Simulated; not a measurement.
# Energy of SiSn (space group No. 194) less that of SiSn (space group No. 129), by level of theory

Both crystals are hypothetical: No. 194 has the h-BN structure type and No. 129 the litharge (PbO) type. No measured value is used here.

```json
[
 {"level (code)": "PBE", "value (meV/atom)": "156"},
 {"level (code)": "PBEsol", "value (meV/atom)": "195"},
 {"level (code)": "PBE-D3(BJ)", "value (meV/atom)": "(withheld)"}
]
```

Question: Complete the blanks.

Answer: 
- PBE-D3(BJ), value (meV/atom): 227

PBE-D3(BJ): a distance lies near a switch of the dispersion term, which can move the cell. Each level is taken at its own relaxed cell. The program's density-functional and Hartree–Fock values are scalar-relativistic unless marked +SOC, with PAW data made under PBE.
